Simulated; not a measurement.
Cell of PbTiO3/KNbO3 cubic perovskite (001) superlattice K3Nb4Pb5Ti4O24 on SrTiO3, with like interfaces (PbTiO3 and KNbO3 held in this type, which need not be the stable form; untilted and non-polar, as the cell's symmetry holds it, where a distortion can lie lower), relaxed at this level with a, b, angles of the cell held:

```
CELL_PARAMETERS angstrom
      3.93647     0.00000     0.00000
      0.00000     3.93647     0.00000
      0.00000     0.00000    32.45161
ATOMIC_POSITIONS crystal
  Pb 0.00000 0.00000 0.00279
  O  0.50000 0.50000 0.99945
  Ti 0.50000 0.50000 0.06096
  O  0.50000 0.00000 0.06068
  O  0.00000 0.50000 0.06068
  Pb 0.00000 0.00000 0.12395
  O  0.50000 0.50000 0.12262
  Ti 0.50000 0.50000 0.18436
  O  0.50000 0.00000 0.18420
  O  0.00000 0.50000 0.18420
  Pb 0.00000 0.00000 0.24588
  O  0.50000 0.50000 0.24588
  Ti 0.50000 0.50000 0.30739
  O  0.50000 0.00000 0.30755
  O  0.00000 0.50000 0.30755
  Pb 0.00000 0.00000 0.36781
  O  0.50000 0.50000 0.36914
  Ti 0.50000 0.50000 0.43080
  O  0.50000 0.00000 0.43107
  O  0.00000 0.50000 0.43107
  Pb 0.00000 0.00000 0.48896
  O  0.50000 0.50000 0.49230
  Nb 0.50000 0.50000 0.55861
  O  0.50000 0.00000 0.55450
  O  0.00000 0.50000 0.55450
  K  0.00000 0.00000 0.62067
  O  0.50000 0.50000 0.61806
  Nb 0.50000 0.50000 0.68406
  O  0.50000 0.00000 0.68243
  O  0.00000 0.50000 0.68243
  K  0.00000 0.00000 0.74588
  O  0.50000 0.50000 0.74588
  Nb 0.50000 0.50000 0.80769
  O  0.50000 0.00000 0.80932
  O  0.00000 0.50000 0.80932
  K  0.00000 0.00000 0.87108
  O  0.50000 0.50000 0.87369
  Nb 0.50000 0.50000 0.93314
  O  0.50000 0.00000 0.93726
  O  0.00000 0.50000 0.93726
```

All values below come from PBE (plane waves to 420 eV, PAW). Spin–orbit coupling is left out; the runs are not spin-polarised. Its k-point mesh 9×9×1, Fermi–Dirac width 0.05 eV.

Problem. Give the plane-averaged electrostatic potential energy of an electron along the normal (the smooth PAW potential), about its mean over the cell.

Solution. 
```
z (Å) | V (eV)
    0.000 | ########### -4.47
    0.577 | ################## -0.18
    1.154 | ########################## 4.46
    1.587 | ############### -2.22
    2.163 | ########## -4.93
    2.740 | ########################### 4.90
    3.317 | ####################### 2.53
    3.894 | ########### -4.38
    4.327 | ############## -2.78
    4.904 | ########################## 4.50
    5.481 | ################### 0.17
    6.058 | ######### -5.86
    6.635 | ######################## 3.35
    7.067 | ########################### 4.90
    7.644 | ############## -2.73
    8.221 | ############# -3.59
    8.798 | ########################## 4.00
    9.375 | ####################### 2.44
    9.808 | ########## -5.15
   10.385 | ################ -1.67
   10.961 | ########################### 5.07
   11.538 | ################ -1.75
   12.115 | ############ -4.16
   12.548 | #################### 0.96
   13.125 | ############################ 5.53
   13.702 | ############ -3.65
   14.279 | ############ -3.74
   14.856 | ########################## 4.55
   15.288 | #################### 1.01
   15.865 | ########### -4.38
   16.442 | ################### -0.06
   17.019 | ############################# 6.27
   17.452 | #################### 0.72
   18.029 |  -10.86
   18.606 | ################# -1.11
   19.183 | ############################# 6.23
   19.759 | #################### 0.83
   20.192 | ################# -1.26
   20.769 | ############################ 5.29
   21.346 | ########################### 5.11
   21.923 | #### -8.33
   22.500 | ####### -6.62
   22.932 | ######################### 3.73
   23.509 | ############################ 5.55
   24.086 | ################# -1.18
   24.663 | ####################### 2.44
   25.240 | ############################# 6.04
   25.673 | ################## -0.36
   26.250 |  -10.88
   26.827 | ################### 0.40
   27.404 | ############################## 6.60
   27.980 | #################### 0.77
   28.413 | ################# -1.27
   28.990 | ############################ 5.38
   29.567 | ######################### 3.44
   30.144 | ### -9.06
   30.721 | ######### -5.71
   31.154 | ########################### 4.84
   31.730 | ########################## 4.10
   32.307 | ############ -4.02
```
